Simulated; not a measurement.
AlN: uniaxial strain ε_xx = −1.20 %

Start from AlN in the wurtzite structure (space group P6_3mc, No. 186; a = 3.130 Å, c = 5.018 Å). Axes: x lies along a and z along c of the hexagonal cell.

It is then changed as follows: the cell is compressed by 1.20 % along x with no lateral relaxation; the atoms relax in the strained cell.

Method: PBE, PAW, 420 eV (no SOC). Settings: 12×12×7 k-points, 0.05 eV Fermi–Dirac smearing.

| quantity | base | changed | shift |
|---|---|---|---|
| volume per atom | 10.65 Å³ | 10.52 Å³ | -0.13 Å³ |
| space group | P6_3mc (No. 186) | Cmc2_1 (No. 36) | – |
| shortest interatomic distance | 1.902 Å | 1.893 Å | -0.0098 Å |
| energy relative to the base (free energy F) | 0 meV/atom | +1.8 meV/atom | +1.8 meV/atom |
| pressure (mean of the normal stresses, compression positive) | 0.00 GPa | 2.46 GPa | +2.451 GPa |
| band gap | 4.03 eV | 4.17 eV | +0.132 eV |
| gap character | direct at Γ | direct at Γ | – |
| electron mass | – | 0.28 mₑ along z, 0.30 mₑ across (at Γ) | – |
| valence-band top at Γ (three highest levels, from the VBM) | 0.00, -0.20, -0.20 eV | 0.00, -0.11, -0.20 eV | – |
| stress (xx, yy, zz, yz, xz, xy; compression positive) | – | (4.59, 1.58, 1.19, 0.00, 0.00, 0.00) GPa | – |

Masses are band curvatures over ±0.01 Å⁻¹ around the edge. Whether these cells are dynamically stable was not tested. k-point labels follow each cell's own Brillouin zone.
